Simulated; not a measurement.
Structures of equal composition on the (100) surface of germanium: 2 pairs of surface atoms bonded, no caps; unpaired: 0 pairs of surface atoms bonded, no caps. The slabs share one bottom face, and each structure is named by its start. These are constructed structures in small cells; real faces may alloy, dewet or reconstruct in larger ones, and not all known structures of the face are among them. Slabs of about 13 Å with all that they carry, Fermi-Dirac smearing of 0.025 eV. Bottom of the slabs: built like the top, H on every dangling bond, free. Relaxed from the named starts with such symmetry as they have, on meshes of like density; energies extrapolated to zero smearing; no spin-orbit coupling, no U. Spin-polarised runs, if any, are marked in brackets, and their order is one that fits the cell; the others ran without spin. Where a second, spin-polarised start was run, the lower counts.

Level of theory: r2SCAN, at the PBE geometry (plane waves to 500 eV, PAW).

Rank these by energy per 1x1 cell (lowest first), as r2SCAN, at the PBE geometry gives it.

2 pairs of surface atoms bonded, no caps (0.000 eV (a mirror plane keeps the two pairs alike, so they could not tilt in opposite ways), gap 0.54 eV on the mesh), unpaired: 0 pairs of surface atoms bonded, no caps (0.049 eV (2 Ge–Ge bonds formed; each new pair lies level, one pair 1.0 Å higher than the other), gap 0.21 eV on the mesh)
